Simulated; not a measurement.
**Effect of isotropic strain +3.99 % on Mg2Si**

The parent structure is Mg2Si (space group Fm-3m, No. 225; a = 6.338 Å).

The change: an isotropic linear strain of +3.99 %; the atoms relax in the strained cell.

All numbers come from r2SCAN (plane waves to 500 eV, PAW, no spin-orbit coupling). Settings: 9×9×9 k-points, 0.05 eV Fermi–Dirac smearing.

The volume per atom rises by 2.64 Å³ to 23.86 Å³ and the space group is still Fm-3m (No. 225). The shortest interatomic distance grows by 0.110 Å (2.744 Å → 2.854 Å) and the energy rises by 49 meV/atom. The pressure goes from zero to -5.40 GPa and the band gap increases by 0.11 eV (0.45 eV → 0.56 eV). The gap character remains indirect, Γ → X and the width of the top valence band shrinks by 0.26 eV, from 2.74 eV to 2.48 eV. The hole mass (degenerate bands, along [100]) goes from 0.17, 0.34, 0.34 mₑ (at Γ) to 0.13, 0.34, 0.34 mₑ (at Γ) and the valley order (the lowest conduction-band minima on the path, energy above the VBM, named in the base's zone) becomes X along ⟨100⟩ 0.56 eV; L along ⟨111⟩ 1.29 eV; Γ 1.77 eV (base: X along ⟨100⟩ 0.45 eV; L along ⟨111⟩ 1.76 eV).

Effective masses come from finite differences of ±0.01 Å⁻¹. Whether these cells are dynamically stable was not tested.

The program is a first-principles code.
